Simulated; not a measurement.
Cell A: BN (P6₃/mmc), 4 atoms in the cell, k-point mesh 18×18×6 on the run's own vectors.
```cif
data_B2N2
_chemical_formula_sum 'B2 N2'
_space_group_name_H-M_alt 'P63/mmc'
_space_group_IT_number 194
_space_group_name_Hall '-P 6c 2c'
_cell_length_a 2.50579
_cell_length_b 2.50579
_cell_length_c 6.61664
_cell_angle_alpha 90.000
_cell_angle_beta 90.000
_cell_angle_gamma 120.000
loop_
_atom_site_label
_atom_site_type_symbol
_atom_site_symmetry_multiplicity
_atom_site_Wyckoff_symbol
_atom_site_fract_x
_atom_site_fract_y
_atom_site_fract_z
_atom_site_occupancy
B1 B 2 c 0.33333 0.66667 0.25000 1
N1 N 2 d 0.66667 0.33333 0.25000 1
```

Cell B: Si3N4 (P6₃/m), 14 atoms in the cell, k-point mesh 12×6×6 on the run's own vectors.
```
CELL_PARAMETERS angstrom
      0.00000     0.00000     2.91107
      7.61896     0.00000     0.00000
     -3.80948     6.59821     0.00000
ATOMIC_POSITIONS crystal
  Si 0.75000 0.23211 0.82586
  Si 0.25000 0.76789 0.17414
  Si 0.25000 0.40624 0.23211
  Si 0.75000 0.59376 0.76789
  Si 0.75000 0.17414 0.40624
  Si 0.25000 0.82586 0.59376
  N  0.75000 0.33333 0.66667
  N  0.25000 0.66667 0.33333
  N  0.75000 0.97009 0.67005
  N  0.25000 0.02991 0.32995
  N  0.25000 0.30004 0.97009
  N  0.75000 0.69996 0.02991
  N  0.75000 0.32995 0.30004
  N  0.25000 0.67005 0.69996
```

Cell C: GaN (wurtzite, P6₃mc), 4 atoms in the cell, k-point mesh 12×12×8 on the run's own vectors.
```yaml
crystal:
  lattice:
    - [3.19675, 0.00000, 0.00000]
    - [-1.59837, 2.76847, 0.00000]
    - [0.00000, 0.00000, 5.20832]
  atoms:
    - { symbol: Ga, position: [0.66667, 0.33333, 0.49918] }
    - { symbol: Ga, position: [0.33333, 0.66667, 0.99918] }
    - { symbol: N, position: [0.66667, 0.33333, 0.87582] }
    - { symbol: N, position: [0.33333, 0.66667, 0.37582] }
```

Cell D: AlN (wurtzite, P6₃mc), 4 atoms in the cell, k-point mesh 12×12×8 on the run's own vectors.
```cif
data_Al2N2
_chemical_formula_sum 'Al2 N2'
_space_group_name_H-M_alt 'P 1'
_space_group_IT_number 1
_cell_length_a 3.10922
_cell_length_b 3.10922
_cell_length_c 4.97785
_cell_angle_alpha 90.000
_cell_angle_beta 90.000
_cell_angle_gamma 120.000
loop_
_space_group_symop_operation_xyz
  'x, y, z'
loop_
_atom_site_label
_atom_site_type_symbol
_atom_site_fract_x
_atom_site_fract_y
_atom_site_fract_z
_atom_site_occupancy
Al1 Al 0.66667 0.33333 0.49902 1
Al2 Al 0.33333 0.66667 0.99902 1
N1 N 0.66667 0.33333 0.88098 1
N2 N 0.33333 0.66667 0.38098 1
```

Cell E: ZrN (rock salt, Fm-3m), 2 atoms in the cell, k-point mesh 12×12×12 on the run's own vectors.
ZrN has the cubic space group Fm-3m (No. 225), the rock salt structure, Pearson symbol cF8. Conventional cell: a = b = c = 4.5592 Å, α = β = γ = 90.00°. Zr on 4b sees 6 N at 2.280 Å (octahedral). N on 4a is surrounded by 6 Zr at 2.280 Å (octahedral). (Neighbours: up to the widest gap in distance over summed covalent radii, below 1.35, at either atom; cation-cation and far metal-metal contacts left out.)
(The calculation used a cell of 2 atoms; values per cell refer to that cell.)

Computed with an electronic-structure code (plane waves, PAW), its PAW set soft_1, cutoff 500 eV. The structures are at rest with PBE+D3(BJ); other levels are single points on them. Neutral cells; Fermi-Dirac smearing of at most 0.05 eV in the solids, energies taken to zero width. The lattices are those relaxed with PBE+D3(BJ), so at other levels the solids can be strained. The structures are the rest points that the relaxations reached, not proven lowest. A dispersion term ran beside these levels; it doesn't touch the electrons. Electrons of density maxima off the nuclei are shared among the atoms. Mean over the atoms, with the range where they differ; positive means electrons lost.

Question: Rank these by Bader charge of N (e) (lowest first), as r2SCAN gives it.

Answer: D (-2.49), B (-2.40), A (-2.30), E (-1.97), C (-1.66)

The program is a code for electronic structure.
